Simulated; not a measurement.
Step 1 of the relaxation of O on the P site (broken-bond start) in zinc-blende GaP, charge −1: positions (Å) and forces (eV/Å). All values below come from PBE, PAW (plane waves to 420 eV). 2×2×2 shifted k-points, no spin polarisation. The relaxation began with O moved about 0.95 Å off the P site, breaking one bond, and the other atoms on host sites, with small random moves. Other starts of this defect can end lower.

```
64
Lattice="11.0145 0.0000 0.0000 0.0000 0.0000 -11.0145 0.0000 11.0145 0.0000" Properties=species:S:1:pos:R:3:forces:R:3 pbc="T T T"
Ga    -0.0060    -0.0035    -0.0057   -0.1108    0.2855   -0.1552
Ga    -0.0136     2.7339    -2.8086    0.4582    0.7602    0.6246
Ga     2.7361     2.7998    -0.0340   -0.6224    1.4793   -0.2169
Ga     2.7495     0.0073    -2.7567   -0.0853   -0.0306   -0.1145
O      1.9826     4.6893    -0.8139   -0.5599   -0.5678   -0.4107
P      1.3392     1.3408    -4.1603    0.3494    0.2684    0.1169
P      4.1073     1.3363    -1.3392    0.0524    0.5771   -0.4139
P      4.1807     4.0990    -4.1209   -0.8033    0.2657   -0.0254
Ga     0.0355     5.4611     0.0146    1.0404   -0.5153   -0.8815
Ga    -0.0029     8.2613    -2.7622   -0.1563   -0.1682    0.2098
Ga     2.7548     8.2560     0.0074   -0.0903   -0.3896   -0.0788
Ga     2.7899     5.5550    -2.7533   -0.6187   -1.3658    1.0926
P      1.3839     9.6419    -1.3805   -0.0991   -0.1249    0.0578
P      1.3690     6.8309    -4.1038    0.0366    0.4223   -0.1802
P      4.1285     6.8586    -1.4311    0.3760    0.6041    0.7099
P      4.1232     9.6364    -4.1356    0.0249   -0.0322    0.0651
Ga     0.0063     0.0059    -5.5047   -0.1938   -0.2203   -0.2223
Ga    -0.0024     2.7450    -8.2616   -0.3079    0.3250    0.0763
Ga     2.7453     2.7510    -5.5096    0.0204   -0.1105    0.1738
Ga     2.7614     0.0037    -8.2584   -0.1219   -0.0641    0.0517
P      1.3838     4.1271    -6.8886   -0.1246    0.0079    0.1030
P      1.3380     1.3838    -9.5925    0.4294    0.0560   -0.7436
P      4.1259     1.3703    -6.8799    0.0886    0.0885   -0.0724
P      4.1654     4.1789    -9.6323   -0.2554   -0.6823    0.0668
Ga     0.0008     5.5046    -5.4987   -0.1025   -0.0874   -0.1356
Ga     0.0005     8.2521    -8.2592    0.1110    0.0105   -0.0009
Ga     2.7504     8.2531    -5.5104   -0.1264   -0.0348    0.1230
Ga     2.7525     5.4989    -8.2577    0.0934    0.0621   -0.0803
P      1.3726     9.6379    -6.8761   -0.0011   -0.1321   -0.1549
P      1.3465     6.8369    -9.6166    0.1763    0.5659   -0.0623
P      4.1245     6.8908    -6.8843    0.0275   -0.1321    0.0777
P      4.1294     9.6441    -9.6440    0.0248   -0.1014    0.0965
Ga     5.5134    -0.0065     0.0008    0.1179   -0.0757    0.0785
Ga     5.5103     2.7484    -2.7603    0.0566   -0.3124    0.4347
Ga     8.2697     2.7541     0.0019   -0.1141   -0.1829   -0.1738
Ga     8.2617     0.0075    -2.7488   -0.1274   -0.0686    0.0006
P      6.8858     4.1268    -1.3688    0.0059   -0.0451   -0.1140
P      6.8855     1.3801    -4.1387    0.0673   -0.0705    0.0466
P      9.6164     1.3928    -1.4306    0.1595   -0.1861    0.3602
P      9.6048     4.1805    -4.1336    0.1732   -0.6804   -0.2489
Ga     5.5151     5.5038    -0.0027   -0.0608    0.1891   -0.1762
Ga     5.5027     8.2533    -2.7548    0.0208    0.0692    0.0468
Ga     8.2581     8.2525    -0.0014   -0.0214    0.1062    0.0476
Ga     8.2694     5.5100    -2.7529   -0.3896   -0.0995   -0.0048
P      6.8815     9.6360    -1.3853   -0.0598   -0.0970    0.0222
P      6.8854     6.8785    -4.1235   -0.0543    0.0718   -0.0890
P      9.5893     6.8490    -1.3812    0.8375    0.1904    0.2017
P      9.6294     9.6412    -4.1310    0.0782    0.0306   -0.0453
Ga     5.5044     0.0006    -5.4987    0.0042   -0.0274   -0.0780
Ga     5.5032     2.7616    -8.2605   -0.0099    0.1170   -0.0487
Ga     8.2676     2.7593    -5.5094    0.0351    0.1644    0.0615
Ga     8.2669    -0.0048    -8.2656   -0.0432    0.0259    0.0273
P      6.8841     4.1226    -6.8796   -0.0722    0.0356   -0.0561
P      6.8883     1.3703    -9.6332   -0.0756    0.0510   -0.0363
P      9.6380     1.3801    -6.8925   -0.0255   -0.0519    0.1965
P      9.5793     4.1418    -9.6300    0.7574   -0.2908   -0.1105
Ga     5.5033     5.5030    -5.5004    0.1337    0.0607   -0.1239
Ga     5.5111     8.2537    -8.2647   -0.0454    0.0486   -0.0184
Ga     8.2542     8.2659    -5.5039    0.0337   -0.1384    0.0565
Ga     8.2605     5.5020    -8.2536   -0.1965    0.1559    0.1955
P      6.8880     9.6296    -6.8834   -0.0746    0.1149   -0.0198
P      6.8908     6.8796    -9.6337   -0.0384    0.0600   -0.0429
P      9.6335     6.8841    -6.8761    0.0386    0.0348   -0.0270
P      9.6421     9.6455    -9.6386   -0.0409   -0.2189   -0.0586
```

The cell's energy here lies 1.46 eV above the relaxed end, reached after 8 steps.
